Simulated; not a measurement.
Take FeS2 (space group Pnnm, No. 58; non-magnetic) as the base.

```
CELL_PARAMETERS angstrom
      4.43088     0.00000     0.00000
      0.00000     5.40054     0.00000
      0.00000     0.00000     3.37928
ATOMIC_POSITIONS crystal
  Fe 0.00000 0.00000 0.00000
  Fe 0.50000 0.50000 0.50000
  S  0.20096 0.37783 0.00000
  S  0.70096 0.12217 0.50000
  S  0.29904 0.87783 0.50000
  S  0.79904 0.62217 0.00000
```

Cartesian axes are those of the cell as printed.

Method: r2SCAN (plane waves to 500 eV, PAW, spin-orbit coupling left out).

Base values:

* **Pressure**: 0.00 GPa
* **Band gap**: 1.35 eV
* **Gap character**: indirect, Γ–X (89 % along) → T

Now apply this change: biaxial strain −1.07 %, plane normal [001], relaxed out of plane (Cartesian); in-plane vectors clamped, the third vector and the atoms free.

Task: What does the calculation give for the out-of-plane strain, pressure, band gap and gap character after the change?

Result: The out-of-plane strain comes out as +0.49 %; the pressure (mean of the normal stresses, compression positive) goes from zero to 2.78 GPa; the band gap grows by 0.07 eV (1.35 eV → 1.42 eV); the gap character becomes indirect, Γ–X (89 % along) → Y–Γ (43 % along) (base: indirect, Γ–X (89 % along) → T).

Stability against distortions was not tested. Starting moments died away, wholly or in part, for the base; another magnetic solution may exist. All final runs are without spin polarisation.

The program is a first-principles code.
